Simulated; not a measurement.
A periodic model of amorphous Si28C16N24RuH8: The frame is taken from the quench, at a set temperature of 300 K (mean kinetic temperature of the stretch 397 K), run with the CHGNet potential and a short-range wall. N atoms were pushed apart under 1.9 Å during the dynamics, to hinder bonds among them. The volume is set by the preparation, not predicted. It is a model cell: composition and starting density were chosen by hand, and all elements were melted together. The stretch lasted under a few ps.

```
CELL_PARAMETERS angstrom
      9.86737     0.00000     0.00000
      0.00000     9.86737     0.00000
      0.00000     0.00000     9.86737
ATOMIC_POSITIONS crystal
  Si 0.33350 0.96977 0.04264
  Si 0.70115 0.24228 0.25288
  Si 0.66005 0.61727 0.41550
  Si 0.99689 0.79163 0.87165
  Si 0.44031 0.25028 0.15308
  Si 0.94245 0.36418 0.12459
  Si 0.21233 0.29165 0.64988
  Si 0.38316 0.81628 0.48056
  Si 0.40175 0.48707 0.66049
  Si 0.48924 0.10066 0.43205
  Si 0.33743 0.77380 0.77879
  Si 0.46773 0.85765 0.23519
  Si 0.38843 0.67879 0.06917
  Si 0.75664 0.47035 0.24467
  Si 0.00302 0.01198 0.38557
  Si 0.63055 0.63515 0.73273
  Si 0.25328 0.40983 0.94484
  Si 0.12035 0.52306 0.14214
  Si 0.60456 0.22713 0.65374
  Si 0.33730 0.05767 0.68542
  Si 0.10221 0.78892 0.61610
  Si 0.03885 0.97067 0.10960
  Si 0.69002 0.55369 0.03931
  Si 0.78875 0.41082 0.75555
  Si 0.96310 0.71139 0.11064
  Si 0.09430 0.10342 0.88525
  Si 0.71664 0.91427 0.54351
  Si 0.80071 0.83513 0.24809
  C  0.90012 0.98247 0.54066
  C  0.15946 0.53412 0.53027
  C  0.02278 0.32234 0.60938
  C  0.95331 0.89175 0.64786
  C  0.72114 0.80034 0.70154
  C  0.86659 0.81500 0.72831
  C  0.56284 0.41171 0.62672
  C  0.26123 0.44727 0.52892
  C  0.12939 0.87545 0.36162
  C  0.45318 0.17721 0.89550
  C  0.09063 0.17428 0.42481
  C  0.48104 0.67045 0.39548
  C  0.16330 0.85454 0.22010
  C  0.01684 0.28854 0.47395
  C  0.46233 0.10452 0.02063
  C  0.32320 0.15986 0.52716
  N  0.94770 0.40244 0.67846
  N  0.37558 0.89007 0.65800
  N  0.62152 0.07772 0.54427
  N  0.44709 0.64497 0.72527
  N  0.67280 0.50791 0.60519
  N  0.18793 0.06259 0.03820
  N  0.20318 0.80973 0.46155
  N  0.27111 0.55883 0.04408
  N  0.72784 0.25335 0.77635
  N  0.45747 0.93904 0.38842
  N  0.07169 0.61477 0.55527
  N  0.29295 0.88193 0.18722
  N  0.38250 0.81072 0.95460
  N  0.97906 0.96358 0.93689
  N  0.70074 0.53109 0.85661
  N  0.48123 0.12304 0.77421
  N  0.18893 0.11993 0.75113
  N  0.43757 0.67862 0.25811
  N  0.90149 0.98754 0.24939
  N  0.16114 0.76392 0.78075
  N  0.29432 0.39803 0.77061
  N  0.53283 0.18682 0.29402
  N  0.22949 0.17209 0.42842
  N  0.74913 0.78254 0.40888
  Ru 0.15251 0.24924 0.07600
  H  0.52723 0.60788 0.05378
  H  0.77296 0.18815 0.84153
  H  0.87879 0.08308 0.58631
  H  0.28654 0.25118 0.19815
  H  0.28318 0.43440 0.41686
  H  0.65858 0.86253 0.76651
  H  0.91540 0.30786 0.42970
  H  0.56394 0.04945 0.03421
```

Calculation: PBE, scalar-relativistic without spin-orbit coupling (plane waves to 420 eV, PAW). Sampling: the zone centre alone; Fermi-Dirac width 0.01 eV; collinear spin, started from moments on atoms; no Hubbard U, moments started parallel, and no other order was tried (at the end a net moment of 0.0 μB, with unpaired spins of both signs, a broken-symmetry state; no other order was tried). One k-point is coarse where levels lie close to the Fermi energy, as here: forces can move by some tenths of an eV/Å on a denser mesh.

Problem. What static pressure (without the ions' kinetic part) does the frame have on this sampling and cutoff?

Solution. 12.9 kbar

Problem. Give the DFT forces beside those of the CHGNet potential, and the mean absolute difference of the components.

Solution. 
| atom | Fx | Fy | Fz | Fx CHGNet | Fy CHGNet | Fz CHGNet |
|---|---|---|---|---|---|---|
| Si1 | 1.17 | -1.17 | -0.62 | -0.01 | -0.88 | -0.45 |
| Si2 | -0.25 | 0.05 | -0.12 | -0.49 | -0.38 | 0.13 |
| Si3 | 0.74 | 0.05 | 0.84 | 0.75 | 0.09 | 0.12 |
| Si4 | -0.09 | 1.12 | 1.23 | 0.08 | -0.04 | 0.50 |
| Si5 | 0.68 | 0.32 | -0.88 | -0.16 | 0.05 | 0.05 |
| Si6 | -0.04 | -0.84 | -0.43 | 0.38 | -0.28 | -0.29 |
| Si7 | 0.64 | -0.67 | 1.14 | 0.03 | -0.71 | 0.09 |
| Si8 | -0.37 | -0.29 | 2.04 | -0.37 | 0.18 | 1.10 |
| Si9 | -0.70 | -1.12 | -0.11 | -0.62 | -0.32 | 0.20 |
| Si10 | -0.70 | 0.38 | 1.63 | -0.47 | -0.17 | 0.60 |
| Si11 | 0.56 | -0.09 | 2.45 | 0.13 | -0.13 | 1.02 |
| Si12 | 0.35 | 0.45 | -0.52 | -0.18 | -0.33 | 0.41 |
| Si13 | 0.68 | 0.75 | 2.19 | 0.76 | -0.14 | 0.39 |
| Si14 | -0.05 | 0.10 | 0.47 | -0.11 | 0.06 | 0.49 |
| Si15 | -0.43 | -0.52 | 0.74 | 0.39 | 0.01 | 0.75 |
| Si16 | -0.39 | -0.96 | -1.22 | -0.26 | -0.33 | -0.25 |
| Si17 | 1.19 | -1.26 | -0.98 | 0.37 | 0.03 | -0.51 |
| Si18 | 0.23 | -0.13 | 0.42 | -0.38 | 0.39 | 0.12 |
| Si19 | -0.90 | -1.06 | 1.22 | -0.13 | -1.05 | 0.86 |
| Si20 | 0.01 | 0.37 | -0.72 | -0.09 | -0.18 | -0.55 |
| Si21 | 0.73 | -1.50 | -1.02 | 0.54 | -1.05 | -0.67 |
| Si22 | -0.59 | -0.37 | 0.86 | -0.49 | -0.37 | 0.01 |
| Si23 | 1.02 | 0.56 | -1.46 | -0.29 | 0.36 | -0.87 |
| Si24 | 1.24 | 1.45 | -2.30 | 0.88 | 0.45 | -0.60 |
| Si25 | -0.27 | -1.75 | -0.63 | 0.47 | -0.35 | -0.47 |
| Si26 | -1.44 | 0.31 | 2.85 | -0.91 | -0.17 | 1.36 |
| Si27 | 1.10 | 0.68 | -1.89 | 0.75 | 0.13 | -0.99 |
| Si28 | -0.34 | 0.69 | -0.86 | 0.39 | 0.13 | -0.27 |
| C29 | -1.68 | 0.48 | 1.32 | -0.97 | 0.23 | 0.62 |
| C30 | -2.13 | 2.50 | 0.92 | -2.71 | 2.81 | 0.99 |
| C31 | 2.33 | 0.57 | 0.54 | -0.23 | 0.48 | 1.57 |
| C32 | -0.61 | -0.70 | -1.52 | 0.26 | -0.04 | -1.13 |
| C33 | -0.94 | 0.93 | 0.10 | -0.47 | 0.12 | -0.23 |
| C34 | 2.25 | -0.65 | 0.17 | 0.09 | -0.53 | 1.33 |
| C35 | -0.11 | -1.69 | -0.88 | 0.89 | -0.82 | -0.61 |
| C36 | 1.67 | -0.22 | -2.51 | 1.84 | -0.38 | -2.14 |
| C37 | 0.08 | -1.77 | -0.82 | 0.63 | -0.74 | -0.09 |
| C38 | 0.25 | -0.33 | -0.93 | 0.39 | -0.42 | -1.15 |
| C39 | 1.81 | 1.37 | -0.53 | 1.54 | 0.50 | 0.23 |
| C40 | -0.98 | -0.87 | 0.21 | -1.02 | 0.21 | -1.04 |
| C41 | -2.24 | 3.24 | 2.02 | -1.15 | 1.03 | 0.44 |
| C42 | -2.43 | -1.25 | -1.38 | -1.57 | -0.63 | -1.26 |
| C43 | 1.27 | -0.41 | 0.99 | 1.03 | -0.32 | 0.12 |
| C44 | 2.10 | 0.80 | 0.04 | -0.52 | 0.37 | -0.42 |
| N45 | -2.82 | 0.57 | 2.53 | -0.95 | -0.29 | 0.57 |
| N46 | 0.13 | -0.77 | -1.12 | 0.23 | 0.04 | -0.76 |
| N47 | 0.65 | 0.38 | 0.53 | 0.43 | 0.42 | 0.57 |
| N48 | 0.76 | -0.45 | 0.25 | 0.37 | -0.51 | 0.00 |
| N49 | 0.35 | 1.50 | -0.06 | -0.30 | 0.06 | -0.21 |
| N50 | -0.22 | -2.43 | -1.33 | -0.16 | -1.09 | -0.27 |
| N51 | 0.20 | 1.72 | 1.03 | -0.39 | 1.07 | 0.11 |
| N52 | -1.12 | -0.93 | -1.08 | -0.77 | -0.56 | -0.16 |
| N53 | -0.07 | -0.67 | -0.24 | -0.19 | -0.25 | -0.40 |
| N54 | -0.17 | -0.61 | 0.18 | -0.04 | -0.52 | -0.42 |
| N55 | 0.14 | 0.08 | 0.10 | 0.89 | -0.64 | -0.20 |
| N56 | 2.08 | -1.51 | -1.06 | 0.63 | 0.02 | -0.22 |
| N57 | -0.87 | 1.14 | -2.30 | -0.26 | 0.61 | -0.48 |
| N58 | 0.54 | -0.32 | -0.12 | 0.47 | 0.28 | 0.08 |
| N59 | 0.85 | -0.03 | 2.16 | 0.58 | 0.07 | 0.45 |
| N60 | -0.23 | 1.62 | -0.12 | 0.06 | 1.14 | 1.18 |
| N61 | 1.06 | -0.34 | -1.74 | 0.52 | 0.36 | -1.11 |
| N62 | 0.17 | 0.41 | -0.08 | 0.48 | 0.20 | 0.50 |
| N63 | 0.14 | -0.35 | -2.68 | 0.20 | -0.10 | -1.50 |
| N64 | -0.66 | -0.34 | -0.26 | -0.28 | 0.01 | -0.22 |
| N65 | -0.64 | 0.75 | 2.16 | -0.26 | -0.15 | 1.29 |
| N66 | 0.49 | 1.16 | -1.12 | 0.48 | 0.94 | -0.61 |
| N67 | -2.38 | -1.95 | 0.09 | -0.57 | -0.44 | -0.23 |
| N68 | -0.79 | -0.03 | 0.88 | -0.53 | -0.09 | 0.55 |
| Ru69 | -2.18 | 3.99 | 0.26 | -0.45 | 1.87 | 0.21 |
| H70 | 0.54 | -0.24 | -0.70 | 0.24 | -0.04 | -0.13 |
| H71 | 0.21 | -0.40 | -0.12 | -0.04 | -0.10 | -0.10 |
| H72 | 0.37 | -0.04 | 0.00 | 0.24 | 0.11 | 0.14 |
| H73 | -0.16 | -0.05 | 0.57 | 0.11 | -0.12 | 0.09 |
| H74 | 0.40 | -0.43 | 0.93 | 0.45 | -0.32 | 1.04 |
| H75 | -0.44 | 0.71 | 1.04 | -0.45 | 0.81 | 0.74 |
| H76 | 0.05 | -0.22 | -0.25 | 0.58 | -0.07 | 0.09 |
| H77 | -0.87 | 0.50 | -0.37 | -0.31 | 0.40 | -0.08 |
(forces in eV/Å)
Mean absolute difference 0.576 eV/Å against an r.m.s. DFT component of 1.13 eV/Å.
